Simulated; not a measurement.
4 layers of germanene, started at antiparallel, no shift (facing Ge atop Ge, held by symmetry; germanene a predicted or substrate-bound sheet, here free)

These are PBE+D3(BJ) (plane waves to 420 eV, PAW) values and carry that method's errors. Spin–orbit coupling is left out. Its k-point mesh 12×12×1, Fermi–Dirac width 0.05 eV. A dipole correction is on.

```
Item                                                                      Value
-----------------------------------------------------------  ------------------
gap between facing atomic planes                             2.52, 2.47, 2.52 Å
step of the vacuum level across the stack (top less bottom)             0.00 eV
work functions of the lower and upper faces                    4.63 and 4.63 eV
```

```
CELL_PARAMETERS angstrom
      4.02076     0.00000     0.00000
     -2.01038     3.48208     0.00000
      0.00000     0.00000    30.77000
ATOMIC_POSITIONS crystal
  Ge 0.33333 0.66667 0.32433
  Ge 0.66667 0.33333 0.35063
  Ge 0.66667 0.33333 0.43247
  Ge 0.33333 0.66667 0.45992
  Ge 0.33333 0.66667 0.54008
  Ge 0.66667 0.33333 0.56753
  Ge 0.66667 0.33333 0.64937
  Ge 0.33333 0.66667 0.67567
```
